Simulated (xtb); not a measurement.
xtb 6.7.1, GFN1-xTB: Mg(fmdH)2(tmeda) (C[N]1(C)CC[N](C)(C)->[Mg]<-123([NH]C=[NH]->2)[NH]C=[NH]->3), 37 atoms. The geometry is a generated start, not checked to be a minimum at this level.

| Property | Value |
|---|---|
| method | GFN1-xTB |
| --acc | 1 (default) |
| --etemp (K) | 300 (default) |
| detailed input (--input) | none: ANC optimiser, Lindh (1995) Hessian, microcycle=20, maxdispl=1.0, hlow=0.01 (default) |
| basis functions | 104 |
| valence electrons | 86 |

The structure is relaxed from this start with --opt LEVEL for the levels crude, sloppy, loose, lax, normal, tight, vtight, extreme, once each. Up to the end of the extreme run atoms move by at most 0.51 Å along an axis.

Problem. Which level is enough to come within 5 meV of the tightest end point?

Solution. sloppy: 10 cycles against 23, ending 2.4 meV above.

| level | cycles | energy above the extreme run (meV) | gradient norm (eV/Å) |
|---|---|---|---|
| crude | 7 | 13 | 0.21 |
| sloppy | 10 | 2.4 | 0.15 |
| loose | 11 | 1.2 | 0.086 |
| lax | 13 | 0.43 | 0.086 |
| normal | 15 | 0.081 | 0.051 |
| tight | 17 | 0.023 | 0.035 |
| vtight | 21 | under 0.01 | 0.0053 |
| extreme | 23 | — | 0.00091 |
